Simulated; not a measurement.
Step 3 of the relaxation of H interstitial started on N in zinc-blende BN, charge −1: positions (Å) and forces (eV/Å). Level of theory: PBE, PAW (plane waves to 420 eV). 2×2×2 shifted k-points, no spin polarisation. The relaxation began from the geometry relaxed at the charge before, with small random moves. Other starts of this defect can end lower.

```
65
Lattice="7.2497 0.0000 0.0000 0.0000 0.0000 -7.2497 0.0000 7.2497 0.0000" Properties=species:S:1:pos:R:3:forces:R:3 pbc="T T T"
B     -0.0075    -0.0095     0.0078    0.1100    0.1302   -0.1428
B      0.0249     1.7528    -1.8532    0.3482    0.2957    0.2606
B      1.8460     1.7517    -0.0356   -0.1352    0.3405   -0.1602
B      1.8197    -0.0365    -1.8211   -0.0173    0.0885    0.0306
N      1.0531     2.5506    -1.0578    0.8927   -1.0858   -0.9808
N      0.9122     0.8589    -2.7504   -0.0104   -0.0580   -0.0099
N      2.7464     0.8602    -0.9126    0.0990   -0.1768   -0.0665
N      2.7502     2.6887    -2.7483   -0.0597    0.2175   -0.0878
B     -0.2926     3.9126     0.2997   -0.9108    0.6037    0.7809
B     -0.0177     5.4160    -1.8054    0.3505   -0.0630   -0.1150
B      1.8036     5.4102     0.0150    0.1674    0.1266   -0.2580
B      1.8435     3.5728    -1.8463    0.0228   -0.2307    0.0017
N      0.9043     6.3235    -0.9044   -0.0471   -0.1071    0.0261
N      0.9132     4.4998    -2.7154   -0.1677    0.1122    0.1524
N      2.7105     4.5005    -0.9122   -0.0341    0.0377    0.1548
N      2.7215     6.3164    -2.7221    0.0505   -0.0357    0.0359
B      0.0020    -0.0202    -3.6317    0.1171   -0.1689   -0.0222
B     -0.0078     1.7982    -5.4462    0.0707    0.0320    0.0351
B      1.8218     1.7885    -3.6411   -0.0303   -0.0760   -0.0232
B      1.8140    -0.0205    -5.4402   -0.1973    0.0915    0.0614
N      0.9051     2.7025    -4.5330    0.0498    0.0386   -0.1203
N      0.9100     0.8974    -6.3569   -0.0215   -0.1766    0.1332
N      2.7223     0.8848    -4.5418    0.0479   -0.0180    0.0390
N      2.7132     2.6953    -6.3554   -0.0645    0.0655    0.0565
B     -0.0003     3.6106    -3.6134   -0.0786   -0.0157   -0.0194
B     -0.0188     5.4170    -5.4405    0.0952    0.1119    0.1046
B      1.8098     5.4134    -3.6182   -0.0580    0.1463   -0.1678
B      1.8100     3.6243    -5.4448    0.0171   -0.2776    0.0566
N      0.9039     6.3377    -4.5183    0.0239    0.0314    0.0599
N      0.9202     4.5726    -6.2870   -0.1569    0.0464    0.1555
N      2.7184     4.5149    -4.5265    0.0250   -0.0580   -0.0585
N      2.7157     6.3295    -6.3430    0.0639   -0.1247   -0.0096
B      3.6287    -0.0257    -0.0013    0.0783   -0.0320   -0.1312
B      3.6372     1.7868    -1.8274    0.0707   -0.0458    0.1789
B      5.4414     1.7978     0.0062    0.0684    0.0307   -0.0546
B      5.4365    -0.0179    -1.8079   -0.0223   -0.0511    0.0185
N      4.5364     2.7018    -0.9099   -0.1137   -0.0228    0.1098
N      4.5381     0.8844    -2.7232    0.0462   -0.0186   -0.0330
N      6.3523     0.8922    -0.9131   -0.0853   -0.0281    0.1107
N      6.3499     2.6970    -2.7125    0.0615    0.0170   -0.0916
B      3.6082     3.6088     0.0058    0.1360    0.0206   -0.1081
B      3.6237     5.4126    -1.8071   -0.0027    0.1443    0.0368
B      5.4496     5.4013     0.0205   -0.1844    0.3717    0.0352
B      5.4392     3.6127    -1.8120    0.1521    0.0178    0.1064
N      4.5190     6.3353    -0.9038   -0.0661    0.0196    0.0343
N      4.5261     4.5109    -2.7157    0.0924    0.0215   -0.0264
N      6.2927     4.5699    -0.9179   -0.2041   -0.0999   -0.0129
N      6.3448     6.3278    -2.7163   -0.0923    0.0114    0.0012
B      3.6322    -0.0231    -3.6293   -0.1100    0.0307   -0.0128
B      3.6250     1.7975    -5.4438   -0.0018    0.0789    0.1496
B      5.4399     1.8022    -3.6266   -0.0664   -0.0726    0.0244
B      5.4430    -0.0036    -5.4408   -0.0898   -0.0694    0.0512
N      4.5210     2.7034    -4.5180   -0.0413    0.0227   -0.0928
N      4.5256     0.8900    -6.3439    0.1346    0.0090   -0.0402
N      6.3454     0.8889    -4.5254   -0.0526    0.1180   -0.1530
N      6.2893     2.6905    -6.2894    0.0143    0.0720   -0.0366
B      3.6324     3.6041    -3.6318   -0.0102   -0.1010   -0.0190
B      3.6184     5.4153    -5.4398   -0.1038    0.0941    0.0283
B      5.4434     5.4129    -3.6086   -0.0838    0.0986   -0.1308
B      5.4507     3.6283    -5.4466   -0.2461   -0.0438    0.1380
N      4.5314     6.3252    -4.5314    0.1031   -0.0210    0.0310
N      4.5003     4.5183    -6.3393   -0.0172   -0.1008    0.0075
N      6.3411     4.5185    -4.5030   -0.0123    0.0072    0.1702
N      6.3418     6.3581    -6.3378   -0.1185   -0.0272    0.0309
H      0.4031     3.2240    -0.3965    0.2041   -0.2939   -0.2218
```

The cell's energy here lies 0.23 eV above the relaxed end, reached after 11 steps.
